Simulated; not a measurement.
A one-dimensional Ag body, 11 atoms a period, off equilibrium:

```
CELL_PARAMETERS angstrom
     14.00000     0.00000     0.00000
      0.00000    14.00000     0.00000
      0.00000     0.00000     9.80857
ATOMIC_POSITIONS crystal
  Ag 0.60253 0.50000 0.00000
  Ag 0.42935 0.57909 0.09091
  Ag 0.48299 0.39641 0.18182
  Ag 0.58592 0.55658 0.27273
  Ag 0.39747 0.52948 0.36364
  Ag 0.54135 0.40480 0.45455
  Ag 0.54135 0.59520 0.54545
  Ag 0.39747 0.47052 0.63636
  Ag 0.58592 0.44342 0.72727
  Ag 0.48299 0.60359 0.81818
  Ag 0.42935 0.42091 0.90909
```

All values below come from PBE (plane waves to 420 eV, PAW). Mesh 1×1×8. No spin polarisation. One-dimensional cell, images about 11 Å apart. A hypothetical model. Values not marked SOC lack spin–orbit coupling. Fermi–Dirac width 0.05 eV.

What forces act on the atoms (eV/Å, in the order given)?


```tsv
atom	Fx	Fy	Fz
Ag1	0.189	0.000	0.000
Ag2	-0.124	0.143	0.000
Ag3	-0.027	-0.187	0.000
Ag4	0.159	0.102	0.000
Ag5	-0.181	0.053	0.000
Ag6	0.079	-0.172	0.000
Ag7	0.079	0.172	0.000
Ag8	-0.181	-0.053	0.000
Ag9	0.159	-0.102	0.000
Ag10	-0.027	0.187	0.000
Ag11	-0.124	-0.143	0.000
```
